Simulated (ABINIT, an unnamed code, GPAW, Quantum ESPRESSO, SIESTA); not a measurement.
# Code comparison for MnCoN2 (R3m, 4 atoms in the cell)

Self-consistent single point.

```yaml
crystal:
  lattice:
    - [1.46372, 0.84508, 4.75274]
    - [-1.46372, 0.84508, 4.75274]
    - [0.00000, -1.69016, 4.75274]
  atoms:
    - { symbol: Mn, position: [0.18639, 0.18639, 0.18639] }
    - { symbol: Co, position: [0.69069, 0.69069, 0.69069] }
    - { symbol: N, position: [0.06623, 0.06623, 0.06623] }
    - { symbol: N, position: [0.56120, 0.56120, 0.56120] }
```

All programs got the same cell, k-point mesh and kind of occupations (in the unnamed code's words: kpoints.mp_grid.grid = 12 12 12; scf.occupations.method = gaussian; scf.occupations.width = 0.02 Ry); potentials, basis and cutoffs are each program's usual ones.

| code | model | pressure (GPa) | largest force (eV/Å) | k-points | cutoff |
|---|---|---|---|---|---|
| GPAW | PBEsol, GPAW PAW datasets PBEsol (made by gpaw-setup) | – | 0.174 | 189 | 950 eV |
| unnamed code | PBEsol, PAW files made with PBE | 15.91 | 0.330 | 189 | default |
| Quantum ESPRESSO | PBEsol, GBRV 1.5 ultrasoft (PBESOL) pseudopotentials | 16.06 | 0.371 | 189 | 50 Ry |
| SIESTA | GGA PBEsol, numerical atomic orbitals DZP, PseudoDojo PBEsol standard norm-conserving potentials (rewritten from UPF to PSML) | 18.25 | 0.356 | 948 | grid 400 Ry |
| ABINIT | PBEsol, PAW (JTH v2.0 PBE PAW, files made for PBE) | 18.16 | 0.455 | 189 | 816 eV |

Size of the force on each atom (eV/Å): Sizes of forces hide their directions.

```csv
code,Mn1,Co2,N3,N4
GPAW,0.088,0.136,0.128,0.174
unnamed code,0.118,0.050,0.330,0.261
Quantum ESPRESSO,0.171,0.070,0.371,0.270
SIESTA,0.145,0.086,0.356,0.295
ABINIT,0.220,0.088,0.455,0.324
```

A dash marks a value that a program does not give, or that is left out as unsure.

The spread over the programs that give each value: pressure within 2.34 GPa; largest force within 0.281 eV/Å.

The starting cell comes from a database of computed structures (which also holds hypothetical and non-ambient phases and stackings), without a prior relaxation at this level. Its lattice was rescaled by a random factor within 2.5 % of one. On the unnamed code's run: Spin polarisation is off, so a magnetic state, if there is one, cannot be reached. In the base run, with a pressure of about 16 GPa the cell is away from its equilibrium volume at this level.

Question: Why do the programs differ, and what cannot be compared?

Answer: Differences of this kind can come from the potentials, where these differ, and from what each basis and cutoff leave unconverged. The valence holds different numbers of electrons (GPAW 34, the unnamed code 42, Quantum ESPRESSO 42, SIESTA 42, ABINIT 42). The zero of total energies and Fermi levels follows the potentials and each program's conventions, so they are not compared here. SIESTA uses small atom-centred bases, whose incompleteness enters pressures, forces and empty levels differently from a plane-wave cutoff. The unnamed code's pressure is given at a fixed set of plane waves, as the other plane-wave codes print theirs; with its correction for the finite basis it is 16.46 GPa (the shift of 0.54 GPa shows how far the cutoff is from converged). The smearing widths are the same to rounding, so they do not explain the differences. The pressure of GPAW is left out: its cutoff lies under the one at which its stress was checked. The programs reduce the same mesh by symmetry to different extents, which changes the work and not the result. In the pressure, SIESTA (by 2.19) and ABINIT (by 2.10) lie more than 1 GPa from the median of the plane-wave programs. In the force vectors, GPAW (by 0.223) and ABINIT (by 0.105) lie more than 0.08 eV/Å from the median of the plane-wave programs.

Left out of this page: FLEUR (not drawn, or without a comparable value).

Keys are those of the unnamed code.
